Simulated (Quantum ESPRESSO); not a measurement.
**Input and output of a self-consistent single point for TiMn₂ (P6_3/mmc, 12 atoms in the cell) (Quantum ESPRESSO)**

Computed with PBEsol, SSSP 1.1.2 efficiency (PBE) pseudopotentials (plane waves; Quantum ESPRESSO).

Input:

```fortran
&control
   calculation = 'scf',
   prefix = 'run',
   outdir = './out',
   pseudo_dir = './',
   verbosity = 'high',
   tprnfor = .true.,
   tstress = .true.,
/
&system
   ibrav = 0,
   nat = 12,
   ntyp = 2,
   ecutwfc = 50,
   ecutrho = 400,
   occupations = 'smearing',
   smearing = 'fermi-dirac',
   degauss = 0.0073499,
   nspin = 2,
   starting_magnetization(1) = 0.083,
   starting_magnetization(2) = 0.267,
   input_dft = 'pbesol',
/
&electrons
   conv_thr = 1.0d-10,
   mixing_beta = 0.2,
/
ATOMIC_SPECIES
Ti    47.8670  ti_pbe_v1.4.uspp.F.UPF
Mn    54.9380  mn_pbe_v1.5.uspp.F.UPF
CELL_PARAMETERS angstrom
   5.0858198158     0.0000000000     0.0000000000
  -2.5429099079     4.4044491595     0.0000000000
   0.0000000000     0.0000000000     7.7250500000
ATOMIC_POSITIONS crystal
Ti    0.3333333333    0.6666666667    0.4392700000
Ti    0.6666666667    0.3333333333    0.5607300000
Ti    0.6666666667    0.3333333333    0.9392700000
Ti    0.3333333333    0.6666666667    0.0607300000
Mn    0.6585600000    0.8292800000    0.7500000000
Mn    0.3414400000    0.1707200000    0.2500000000
Mn    0.8292800000    0.6585600000    0.2500000000
Mn    0.1707200000    0.3414400000    0.7500000000
Mn    0.1707200000    0.8292800000    0.7500000000
Mn    0.8292800000    0.1707200000    0.2500000000
Mn    0.0000000000    0.0000000000    0.5000000000
Mn    0.0000000000    0.0000000000    0.0000000000
K_POINTS automatic
4 4 3  0 0 0
```

The program printed (abridged):

```
     Message from routine setup:
     using ibrav=0 with symmetry is DISCOURAGED, use correct ibrav instead
     G-vector sticks info
     --------------------
     sticks:   dense  smooth     PW     G-vecs:    dense   smooth      PW
     Sum        2539    1273    361               157791    55733    8243

     bravais-lattice index     =            0
     lattice parameter (alat)  =       9.6108  a.u.
     unit-cell volume          =    1167.7516 (a.u.)^3
     number of atoms/cell      =           12
     number of atomic types    =            2
     number of electrons       =       168.00
     number of Kohn-Sham states=          101
     kinetic-energy cutoff     =      50.0000  Ry
     charge density cutoff     =     400.0000  Ry
     scf convergence threshold =      1.0E-10
     mixing beta               =       0.2000
     number of iterations used =            8  plain     mixing
     Exchange-correlation= PBESOL
                           (   1   4  10   8   0   0   0)

     crystal axes: (cart. coord. in units of alat)
               a(1) = (   1.000000   0.000000   0.000000 )
               a(2) = (  -0.500000   0.866025   0.000000 )
               a(3) = (   0.000000   0.000000   1.518939 )

     reciprocal axes: (cart. coord. in units 2 pi/alat)
               b(1) = (  1.000000  0.577350 -0.000000 )
               b(2) = (  0.000000  1.154701  0.000000 )
               b(3) = (  0.000000 -0.000000  0.658354 )

     ./ti_pbe_v1.4.uspp.F.UPF
     Pseudo is Ultrasoft + core correction, Zval = 12.0
     Using radial grid of  851 points,  6 beta functions with:
     Q(r) pseudized with  6 coefficients,  rinner =    1.000   1.000   1.000
                                                       1.000   1.000

     ./mn_pbe_v1.5.uspp.F.UPF
     Pseudo is Ultrasoft + core correction, Zval = 15.0
     Using radial grid of  859 points,  6 beta functions with:
   [... lines left out ...]
        10        Mn     tau(  10) = (  0.8292800  0.1707200  0.2500000  )
        11        Mn     tau(  11) = (  0.0000000  0.0000000  0.5000000  )
        12        Mn     tau(  12) = (  0.0000000  0.0000000  0.0000000  )

     number of k points=     8  Fermi-Dirac smearing, width (Ry)=  0.0073
                       cart. coord. in units 2pi/alat
        k(    1) = (   0.0000000   0.0000000   0.0000000), wk =   0.0208333
        k(    2) = (   0.0000000   0.0000000   0.2194514), wk =   0.0416667
        k(    3) = (   0.0000000   0.2886751   0.0000000), wk =   0.1250000
        k(    4) = (   0.0000000   0.2886751   0.2194514), wk =   0.2500000
        k(    5) = (   0.0000000  -0.5773503   0.0000000), wk =   0.0625000
        k(    6) = (   0.0000000  -0.5773503   0.2194514), wk =   0.1250000
        k(    7) = (   0.2500000   0.4330127   0.0000000), wk =   0.1250000
        k(    8) = (   0.2500000   0.4330127   0.2194514), wk =   0.2500000

     Dense  grid:   157791 G-vectors     FFT dimensions: (  64,  64,  96)

     Smooth grid:    55733 G-vectors     FFT dimensions: (  45,  45,  72)

     Initial potential from superposition of free atoms

     starting charge     159.9991, renormalised to     168.0000

     negative rho (up, down):  3.028E-03 2.587E-03
     Self-consistent Calculation

     iteration #  1     ecut=    50.00 Ry     beta= 0.20
     Davidson diagonalization with overlap

---- Real-time Memory Report at c_bands before calling an iterative solver
           585 MiB given to the printing process from OS
           324 MiB allocation reported by mallinfo(arena+hblkhd)
------------------
     ethr =  1.00E-02,  avg # of iterations =  2.9

     negative rho (up, down):  9.954E-04 9.829E-04

     total energy              =   -2133.30777203 Ry
     estimated scf accuracy    <     127.90111757 Ry

     total magnetization       =    11.86 Bohr mag/cell
     absolute magnetization    =    12.00 Bohr mag/cell

     iteration #  2     ecut=    50.00 Ry     beta= 0.20
     Davidson diagonalization with overlap

---- Real-time Memory Report at c_bands before calling an iterative solver
           833 MiB given to the printing process from OS
           405 MiB allocation reported by mallinfo(arena+hblkhd)
------------------
     ethr =  1.00E-02,  avg # of iterations =  7.2

   [... lines left out ...]

---- Real-time Memory Report at c_bands before calling an iterative solver
           862 MiB given to the printing process from OS
           432 MiB allocation reported by mallinfo(arena+hblkhd)
------------------
     ethr =  1.01E-13,  avg # of iterations =  3.5

     negative rho (up, down):  2.544E-03 1.416E-03

     Magnetic moment per site  (integrated on atomic sphere of radius R)
     atom   1 (R=0.227)  charge= 10.2180  magn= -0.3685
     atom   2 (R=0.227)  charge= 10.2180  magn= -0.3685
     atom   3 (R=0.227)  charge= 10.2180  magn= -0.3685
     atom   4 (R=0.227)  charge= 10.2180  magn= -0.3685
     atom   5 (R=0.199)  charge= 13.1962  magn=  1.6031
     atom   6 (R=0.199)  charge= 13.1962  magn=  1.6031
     atom   7 (R=0.199)  charge= 13.1962  magn=  1.6031
     atom   8 (R=0.199)  charge= 13.1962  magn=  1.6031
     atom   9 (R=0.199)  charge= 13.1962  magn=  1.6031
     atom  10 (R=0.199)  charge= 13.1962  magn=  1.6031
     atom  11 (R=0.199)  charge= 13.2035  magn= -1.3994
     atom  12 (R=0.199)  charge= 13.2035  magn= -1.3994
     End of self-consistent calculation

 ------ SPIN UP ------------

          k = 0.0000 0.0000 0.0000 (  6981 PWs)   bands (ev):

   -64.9067 -64.9050 -64.8470 -64.8470 -64.8470 -64.8470 -63.4249 -63.4231
   -41.7858 -41.7679 -41.7563 -41.7378 -33.8656 -33.8397 -33.7247 -33.7231
   -33.7231 -33.7211 -33.7211 -33.6913 -33.6560 -33.6560 -33.6419 -33.6419
   -33.5244 -33.5243 -33.4329 -33.4329 -33.4296 -33.4296 -32.2408 -32.2319
   -32.1945 -32.1945 -32.1854 -32.1854 -18.0963 -18.0963 -18.0792 -18.0792
   -18.0677 -18.0641 -17.9781 -17.9781 -17.9604 -17.9604 -17.9036 -17.9030
     7.7632   9.7519  10.6822  10.7991  11.3855  11.3944  11.6701  11.6701
    11.7893  11.7893  11.9455  12.1412  12.1412  12.1523  12.6078  12.6078
    12.6924  12.6924  12.9814  12.9814  13.1030  13.4694  13.4694  13.9000
    13.9000  14.0696  14.3043  14.3043  14.4280  14.4625  14.4625  14.5049
    14.5049  14.5166  14.5594  14.5594  14.6948  14.6948  14.9844  14.9844
    15.2752  15.3631  15.3631  15.4252  15.4262  15.4393  15.8246  15.8246
    15.9861  15.9870  16.1280  16.1280  16.2755

     occupation numbers
     1.0000   1.0000   1.0000   1.0000   1.0000   1.0000   1.0000   1.0000
     1.0000   1.0000   1.0000   1.0000   1.0000   1.0000   1.0000   1.0000
     1.0000   1.0000   1.0000   1.0000   1.0000   1.0000   1.0000   1.0000
     1.0000   1.0000   1.0000   1.0000   1.0000   1.0000   1.0000   1.0000
     1.0000   1.0000   1.0000   1.0000   1.0000   1.0000   1.0000   1.0000
     1.0000   1.0000   1.0000   1.0000   1.0000   1.0000   1.0000   1.0000
     1.0000   1.0000   1.0000   1.0000   1.0000   1.0000   1.0000   1.0000
     1.0000   1.0000   1.0000   1.0000   1.0000   1.0000   1.0000   1.0000
     1.0000   1.0000   1.0000   1.0000   1.0000   1.0000   1.0000   1.0000
     1.0000   0.9998   0.9984   0.9984   0.9946   0.9923   0.9923   0.9883
     0.9883   0.9869   0.9801   0.9801   0.9269   0.9269   0.4122   0.4122
     0.0368   0.0156   0.0156   0.0085   0.0084   0.0074   0.0002   0.0002
     0.0000   0.0000   0.0000   0.0000   0.0000

          k = 0.0000 0.0000 0.2195 (  6975 PWs)   bands (ev):

   [... lines left out ...]
     the Fermi energy is    14.9489 ev
!    total energy              =   -2163.93239846 Ry
     total magnetization       =     5.15 Bohr mag/cell
     absolute magnetization    =    15.13 Bohr mag/cell
   [... lines left out ...]

     Forces acting on atoms (cartesian axes, Ry/au):

     atom    1 type  1   force =     0.00000000    0.00000000    0.00502720
     atom    2 type  1   force =     0.00000000    0.00000000   -0.00502720
     atom    3 type  1   force =     0.00000000   -0.00000000    0.00502720
     atom    4 type  1   force =     0.00000000    0.00000000   -0.00502720
     atom    5 type  2   force =     0.00028050    0.00016194   -0.00000000
     atom    6 type  2   force =    -0.00028050   -0.00016194   -0.00000000
     atom    7 type  2   force =     0.00000000    0.00032389   -0.00000000
     atom    8 type  2   force =    -0.00000000   -0.00032389    0.00000000
     atom    9 type  2   force =    -0.00028050    0.00016194    0.00000000
     atom   10 type  2   force =     0.00028050   -0.00016194    0.00000000
     atom   11 type  2   force =     0.00000000    0.00000000    0.00000000
     atom   12 type  2   force =    -0.00000000    0.00000000    0.00000000

     Total force =     0.010086     Total SCF correction =     0.000008

     negative rho (up, down):  2.544E-03 1.416E-03
          total   stress  (Ry/bohr**3)                   (kbar)     P=     -216.57
  -0.00158662  -0.00000000   0.00000000         -233.40       -0.00        0.00
  -0.00000000  -0.00158662  -0.00000000           -0.00     -233.40       -0.00
  -0.00000000   0.00000000  -0.00124329           -0.00        0.00     -182.89

   JOB DONE.
```

The run converged in 71 iterations.

The starting cell comes from a database of computed structures (which also holds hypothetical and non-ambient phases and stackings), without a prior relaxation at this level. The magnetic order is the one reached from the typed start; others were not searched systematically. With a pressure of about -22 GPa the cell is away from its equilibrium volume at this level.

Cost on one core of a shared machine: roughly 40 min.
